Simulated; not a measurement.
# What biaxial strain −4.29 %, plane normal [110], relaxed out of plane does to MgSe

Start from MgSe in the rock salt structure (space group Fm-3m, No. 225; a = 5.472 Å). Axes: x, y, z lie along the cube axes.

Now apply this change: biaxial strain −4.29 %, plane normal [110], relaxed out of plane (Cartesian); in-plane vectors clamped, the third vector and the atoms free.

Level of theory: r2SCAN, no SOC. k-mesh 10×10×10 (Γ-centred); smearing 0.05 eV (Fermi–Dirac).

- Volume per atom: 19.27 Å³ (base 20.48 Å³)
- Space group: Immm (No. 71) (base Fm-3m (No. 225))
- Shortest interatomic distance: 2.619 Å (base 2.736 Å)
- Energy relative to the base (free energy F): +37 meV/atom
- Pressure (mean of the normal stresses, compression positive): 4.81 GPa (base 0.00 GPa)
- Band gap: 1.89 eV (base 2.48 eV)
- Gap character: indirect, Γ → X
- Valence-band top at Γ (three highest levels, from the VBM): 0.00, -0.57, -0.68 eV (base 0.00, 0.00, 0.00 eV)
- Out-of-plane strain: +2.68 %
- Ratio −ε⊥/ε∥: 0.63

Whether these cells are dynamically stable was not tested. k-point labels follow each cell's own Brillouin zone.
